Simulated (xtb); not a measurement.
xtb 6.7.1, GFN2-xTB: Ca(Cl)(NMe2)(tmeda) (C[N](C)[Ca]1([Cl])<-[N](C)(C)CC[N]->1(C)C), 35 atoms. The geometry is a generated start, not checked to be a minimum at this level.

```yaml
run_flags: --grad
method: GFN2-xTB
"--acc": 1 (default)
"--etemp (K)": 300 (default)
basis_functions: 86
valence_electrons: 78
```

One run each on 1 thread. Values of broydamp tried: 0.02, 0.05, 0.1, 0.2, 0.4 (default), 0.6, 0.8, 1.

Task: How does the count of SCC iterations change with broydamp, and where is it least?

Result: Fewest SCC iterations, within one of each other: 0.2 with 16, 0.4 (default) with 15, 0.6 with 16. The count rises to 26 at 0.02. All converge to one solution.

```json
[
 {"broydamp": "0.02", "SCC iterations": "26", "end": "same solution"},
 {"broydamp": "0.05", "SCC iterations": "23", "end": "same solution"},
 {"broydamp": "0.1", "SCC iterations": "19", "end": "same solution"},
 {"broydamp": "0.2", "SCC iterations": "16", "end": "same solution"},
 {"broydamp": "0.4 (default)", "SCC iterations": "15", "end": "same solution"},
 {"broydamp": "0.6", "SCC iterations": "16", "end": "same solution"},
 {"broydamp": "0.8", "SCC iterations": "17", "end": "same solution"},
 {"broydamp": "1", "SCC iterations": "19", "end": "same solution"}
]
```
